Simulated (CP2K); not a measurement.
CP2K run on CaF₂ (I4mm, 3 atoms in the cell): self-consistent single point.

Level of theory: PBE, GPW, DZVP-MOLOPT-PBE-GTH basis, GTH-PBE potentials (POTENTIAL_UZH) run with CP2K.

The change in words: 1 x 1 x 1 supercell, one Ca atom moved by 0.02 angstrom along a cubic axis of the fluorite cell (the direction a + b − c of the primitive vectors below, not the Cartesian z). Reference geometry:
```xyz
3
Lattice="3.8801 0.0000 0.0000 1.9401 3.3603 0.0000 1.9401 1.1201 3.1681" Properties=species:S:1:pos:R:3 pbc="T T T"
Ca     0.0000     0.0000     0.0000
F      1.9401     1.1201     0.7920
F      5.8202     3.3603     2.3761
```

Reference input (self-consistent single point, DFT PBE, GPW, DZVP-MOLOPT-PBE-GTH basis, GTH-PBE potentials (POTENTIAL_UZH)): CUTOFF = 550 Ry; REL_CUTOFF = 50 Ry; SMEAR/METHOD = FERMI_DIRAC; ELECTRONIC_TEMPERATURE = 232.09 K; KPOINTS/SCHEME = MONKHORST-PACK 4 4 4; GAMMA_CENTERED = T; XC_FUNCTIONAL = PBE; Ca/BASIS_SET = DZVP-MOLOPT-PBE-GTH-q10; Ca/POTENTIAL = GTH-PBE-q10; F/BASIS_SET = DZVP-MOLOPT-PBE-GTH-q7; F/POTENTIAL = GTH-PBE-q7; METHOD = GPW. This run's input differs from it in these lines:

```diff
@@ -69,3 +69,3 @@
     &COORD
-      Ca       0.00000000     0.00000000     0.00000000
+      Ca       0.01414299     0.00816546    -0.01154770
       F        1.94005375     1.12009025     0.79202350
```

Output, abridged:

```
 SCF WAVEFUNCTION OPTIMIZATION

  Step     Update method      Time    Convergence         Total energy    Change
     1 NoMix/Diag. 0.40E+00      -     1.70288228       -85.5506293082 -8.56E+01
     2 Broy./Diag. 0.40E+00      -     0.07990101       -82.9128993509  2.64E+00
     3 Broy./Diag. 0.40E+00      -     0.02080088       -85.0935511823 -2.18E+00
     4 Broy./Diag. 0.40E+00      -     0.00290880       -85.3967608527 -3.03E-01
     5 Broy./Diag. 0.40E+00      -     0.00485604       -85.4050380030 -8.28E-03
     6 Broy./Diag. 0.40E+00      -     0.00367089       -85.5179030355 -1.13E-01
   [... 4 lines left out ...]
    11 Broy./Diag. 0.40E+00      -     0.00001704       -85.4899201110  3.82E-05
    12 Broy./Diag. 0.40E+00      -     0.00001494       -85.4899078453  1.23E-05
    13 Broy./Diag. 0.40E+00      -     0.00000322       -85.4899050051  2.84E-06
    14 Broy./Diag. 0.40E+00      -     0.00000056       -85.4899045152  4.90E-07
  *** SCF run converged in    14 steps ***

  Overlap energy of the core charge distribution:               0.00000000000000
  Self energy of the core charge distribution:               -206.12549311156059
  Core Hamiltonian energy:                                     54.52168602901870
  Hartree energy:                                              80.76115701315537
  Exchange-correlation energy:                                -14.64725444583283
  Electronic entropic energy:                                  -0.00000000000000
  Fermi energy:                                                 0.30359597463962

  Total energy:                                               -85.48990451521935
  Total energy (extrapolated to T->0):                        -85.48990451521935

                     Mulliken Population Analysis

   [... lines left out ...]

 STRESS| Analytical stress tensor [bar]
 STRESS|                        x                   y                   z
 STRESS|      x        2.23925404052E+04   7.86673901680E+01   1.09547325534E+02
 STRESS|      y        7.86673901680E+01   2.23019476069E+04   6.34213392695E+01
 STRESS|      z        1.09547325534E+02   6.34213392695E+01   2.22570786442E+04
 STRESS| 1/3 Trace                                             2.23171888854E+04
```

The run converged in 14 iterations. Against the reference run the free energy stays essentially unchanged (within 1 meV/atom), the pressure hardly changes (2.22 to 2.23 GPa), the largest force goes from 0.000 to 0.094 eV/Å and the gap on the mesh stays at 7.235 eV.

The starting cell has typed, rounded lattice constants, without a prior relaxation at this level. Its lattice was rescaled by up to half a per cent. For this run, on top of that: 1 x 1 x 1 supercell, one Ca atom moved by 0.02 angstrom along a cubic axis. Values carry the incompleteness of an atom-centred basis.

Cost on one core of a shared machine: roughly 40 s.
